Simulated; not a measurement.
This input is the reference run, HgSe in the zinc blende structure (space group F-43m, No. 216), computed with LDA (plane waves to 420 eV, PAW, no spin-orbit coupling):

Input:
```yaml
crystal:
  lattice:
    - [0, 3.0314810989, 3.0314810989]
    - [3.0314810989, 0, 3.0314810989]
    - [3.0314810989, 3.0314810989, 0]
  atoms:
    - { symbol: Hg, position: [0, 0, 0] }
    - { symbol: Se, position: [0.25, 0.25, 0.25] }
basis: { ecutwfc: 420, ecutrho_ratio: 4, xc_grid: 2, fft_grid_basis: typed }
kpoints: { mp_grid: { grid: [9, 9, 9] } }
hamiltonian:
  xc: lda
  dispersion: none
  pseudopotentials: { kind: paw }
scf: { occupations: { method: fermi_dirac, width: 0.05 }, convergence: { dr2_threshold: 0.0000000002 } }
output: { forces: true, stress: true }
checkpoint: { write: state.ck, write_every: 1000 }
```

### Question
Write the input for this change: a pure shear with ε_xy = ε_yx = 0.0029; the atoms relax in the strained cell.

### Answer
Input:
```yaml
crystal:
  lattice:
    - [0.0087912952, 3.0314810989, 3.0314810989]
    - [3.0314810989, 0.0087912952, 3.0314810989]
    - [3.0402723941, 3.0402723941, 0]
  atoms:
    - { symbol: Hg, position: [0, 0, 0] }
    - { symbol: Se, position: [0.25, 0.25, 0.25] }
basis: { ecutwfc: 420, ecutrho_ratio: 4, xc_grid: 2, fft_grid_basis: typed }
kpoints: { mp_grid: { grid: [9, 9, 9] } }
hamiltonian:
  xc: lda
  dispersion: none
  pseudopotentials: { kind: paw }
scf: { occupations: { method: fermi_dirac, width: 0.05 }, convergence: { dr2_threshold: 0.0000000002 } }
relax: { f_tol: 0.005, max_steps: 50 }
output: { forces: true, stress: true }
checkpoint: { write: state.ck, write_every: 1000 }
```
This is the input that was run.

Stability against distortions was not tested. All final runs are without spin polarisation.
